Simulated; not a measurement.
Starting structure for Ni on the 1x1 (111) surface of fcc Ni, ferromagnetic, one in a 2x2 cell, started at the site 'hollow Ni-Ni-Ni over Ni at depth 2.0 Å'.

```yaml
crystal:
  lattice:
    - [4.97715, 0.00000, 0.00000]
    - [-2.48857, 4.31034, 0.00000]
    - [0.00000, 0.00000, 25.50000]
  atoms:
    - { symbol: Ni, position: [0.16667, 0.33333, 0.38155] }
    - { symbol: Ni, position: [0.16667, 0.83333, 0.38155] }
    - { symbol: Ni, position: [0.66667, 0.33333, 0.38155] }
    - { symbol: Ni, position: [0.66667, 0.83333, 0.38155] }
    - { symbol: Ni, position: [0.33333, 0.16667, 0.46024] }
    - { symbol: Ni, position: [0.33333, 0.66667, 0.46024] }
    - { symbol: Ni, position: [0.83333, 0.16667, 0.46024] }
    - { symbol: Ni, position: [0.83333, 0.66667, 0.46024] }
    - { symbol: Ni, position: [0.00000, 0.00000, 0.53976] }
    - { symbol: Ni, position: [0.00000, 0.50000, 0.53976] }
    - { symbol: Ni, position: [0.50000, 0.00000, 0.53976] }
    - { symbol: Ni, position: [0.50000, 0.50000, 0.53976] }
    - { symbol: Ni, position: [0.16667, 0.33333, 0.61845] }
    - { symbol: Ni, position: [0.16667, 0.83333, 0.61845] }
    - { symbol: Ni, position: [0.66667, 0.33333, 0.61845] }
    - { symbol: Ni, position: [0.66667, 0.83333, 0.61845] }
    - { symbol: Ni, position: [0.50000, 0.50000, 0.70080] }
```

Method: PBE (plane waves to 420 eV, PAW).

Model: 17-atom slab, 6.0 Å thick at the start under the adsorbate (thin: gaps and levels are the slab's own), 7x7x1 mesh, Fermi-Dirac 0.1 eV, dipole correction, 8 atoms held, the rest relaxed; start symmetry kept, larger cells not searched; spin-polarised, no spin-orbit, no U, no dispersion correction. Held atoms (counted from 1): 1, 2, 3, 4, 5, 6, 7, 8.

Problem. Which atoms move most when this structure relaxes, how far, and what energy is gained?

Solution. the energy falls by 0.38 eV. The run ends with a moment of 11.4 μB a cell. At the end it is bonded to 3 Ni. In PBE it is, or lies within 0.03 eV of, the lowest of the starts that converged. Moves over a fifth of the largest (Å, atoms counted from 1):…

| atom | Δx | Δy | Δz |
|---|---|---|---|
| Ni17 | 0.00 | 0.00 | -0.32 |
| Ni14 | 0.00 | 0.00 | 0.07 |

Path of the relaxation:

| step | E − E_final (eV) | largest force component (eV/Å) |
|---|---|---|
| 1 | 0.385 | 1.953 |
| 2 | 0.083 | 1.041 |
| 3 | 0.010 | 0.427 |
| 5 | 0.000 | 0.017 |
